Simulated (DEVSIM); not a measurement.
System: abrupt In0.49Ga0.51P n-p junction, at 300 K.

```csv
layer (left to right),material,thickness (μm),Nd (cm⁻³),Na (cm⁻³),τn (s),τp (s)
1,In0.49Ga0.51P,36.0,7.5e15,-,2.5e-9,2.5e-9
2,In0.49Ga0.51P,3.50,-,9.5e16,2.5e-9,2.5e-9
```

Left contact: ohmic. Right contact: ohmic. Voltage is applied to the left contact. Recombination: SRH at mid-gap, radiative. Mobility is constant in doping. Where it depends on doping, it is μmin + (μ − μmin)/(1 + (N/Nref)^α).

The device is made up for the run: typed textbook-type constants, with dimensions and the other settings drawn at random. Values at 300 K; Nc and Nv go as T^1.5, mobilities as T to minus their exponent, the gap by Varshni's rule with the affinity fixed. The table also holds parameters that only a changed run uses.

```
parameter         In0.49Ga0.51P
----------------  -------------
gap (eV)                   1.89
affinity (eV)                 4
permittivity               11.8
Nc (cm⁻³)                  9e17
Nv (cm⁻³)                1.3e19
μn (cm²/Vs)                1500
μp (cm²/Vs)                  80
μn,min                      400
μp,min                       15
Nref,n                     2e16
Nref,p                   1.5e17
αn                          0.7
αp                          0.8
T exponent of μn           1.66
T exponent of μp              2
B (cm³/s)                 1e-10
Cn (cm⁶/s)                3e-30
Cp (cm⁶/s)                3e-30
Varshni α (eV/K)         0.0005
Varshni β (K)               250
```

Model (solved in DEVSIM): 1D drift-diffusion, Boltzmann statistics, complete ionisation; no tunnelling, impact ionisation, image-force lowering or self-heating.

Base results: largest field in the device at zero bias (V/cm) 58000; dark forward voltage at 1 A/cm² (V) 1.468; potential step across the device at zero bias (V) 1.639; dark forward voltage at 100 A/cm² (V) 1.813.

**Question.** What follows from this one change: thickness of layer 2 3.5 → 6 μm?

**Answer.** largest field in the device at zero bias little changed (58000 V/cm); dark forward voltage at 1 A/cm² little changed (1.469 V); potential step across the device at zero bias little changed (1.639 V); dark forward voltage at 100 A/cm² 1.813 → 1.832 V.

**Question.** What follows from this one change: temperature 300 → 500 K?

**Answer.** largest field in the device at zero bias 58000 → 52000 V/cm; dark forward voltage at 1 A/cm² 1.468 → 1.042 V; potential step across the device at zero bias 1.639 → 1.321 V; dark forward voltage at 100 A/cm² 1.813 → 1.769 V.
